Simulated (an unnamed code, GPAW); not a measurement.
An unnamed-code input for a self-consistent single point of Ti2Zn (I4/mmm, 3 atoms in the cell) (DFT, PBEsol, plane waves, PAW files made with PBE):

Unnamed-code input:
```yaml
# Ti2Zn
crystal:
  lattice:
    - [-1.480305, 1.480305, 5.186327]
    - [1.480305, -1.480305, 5.186327]
    - [1.480305, 1.480305, -5.186327]
  atoms:
    - { symbol: Ti, position: [0.663740, 0.663740, 0.000000] }
    - { symbol: Ti, position: [0.336260, 0.336260, 0.000000] }
    - { symbol: Zn, position: [0.000000, 0.000000, 0.000000] }
basis:
  ecutwfc: 420.0
kpoints:
  mp_grid: { grid: [10, 10, 10] }
hamiltonian:
  xc: pbesol
  pseudopotentials: { paw: { folder: ./paw }, kind: paw }
scf:
  occupations: { method: gaussian, width: 0.05 }
output:
  forces: true
  eigenvalues: true
  stress: true
```

Give the GPAW input for the same structure, mesh, smearing and functional.

This is the input that was run; spellings and numerical settings could be chosen otherwise.

```python
from ase import Atoms
from ase.units import GPa
from gpaw import GPAW

atoms = Atoms(['Ti', 'Ti', 'Zn'],
              cell=[[-1.480305, 1.480305, 5.186327],
                    [1.480305, -1.480305, 5.186327],
                    [1.480305, 1.480305, -5.186327]],
              scaled_positions=[[0.663740, 0.663740, 0.000000],
                                [0.336260, 0.336260, 0.000000],
                                [0.000000, 0.000000, 0.000000]],
              pbc=True)

calc = GPAW(mode={'name': 'pw', 'ecut': 800},
            xc='PBEsol',
            kpts={'size': (10, 10, 10), 'gamma': True},
            occupations={'name': 'methfessel-paxton', 'width': 0.05, 'order': 0},
            nbands=-9,
            symmetry={'symmorphic': False, 'tolerance': 0.0005},
            maxiter=100,
            txt='-')

atoms.calc = calc

energy = atoms.get_potential_energy()
print('Energy (eV):', round(energy, 6))
forces = atoms.get_forces()
print('Forces (eV/Ang):')
print(forces.round(5))
stress = atoms.get_stress()
print('Stress (GPa, Voigt):', (stress / GPa).round(4))
```

Basis, cutoffs, solver keys and any potentials are the target program's own. This input uses DFT PBEsol, plane waves, GPAW PAW datasets PBEsol (made by gpaw-setup).

The starting cell comes from a database of computed structures (which also holds hypothetical and non-ambient phases and stackings), without a prior relaxation at this level. For this run, on top of that: lattice scaled by 0.98.
